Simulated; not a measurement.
What tensor shear ε_xy = −2.13 % does to TaC

Consider TaC in the rock salt structure (space group Fm-3m, No. 225; a = 4.476 Å; relaxed with 0.1 eV smearing). Axes: x, y, z lie along the cube axes.

Now apply this change: tensor shear ε_xy = −2.13 % (engineering shear γ = -0.0426); the atoms relax in the strained cell.

The values are results of PBE (plane waves to 420 eV, PAW, scalar-relativistic without spin-orbit coupling), earlier PAW set, not measurements. Settings: 22×22×22 k-points, 0.1 eV Fermi–Dirac smearing.

The volume per atom hardly moves (11.21 Å³ against 11.20 Å³) and the space group goes from Fm-3m (No. 225) to Immm (No. 71). The shortest interatomic distance is still 2.238 Å and the energy increases by 11 meV/atom. The pressure (mean of the normal stresses, compression positive) goes from zero to 0.2 GPa and the band gap is still zero. The stress (xx, yy, zz, yz, xz, xy; compression positive) comes out as (0.4, 0.4, -0.1, 0.0, 0.0, 7.6) GPa.

Whether these cells are dynamically stable was not tested. The final runs are not spin-polarised. An odd electron count without spin: TaC.

The program is a code for electronic structure.
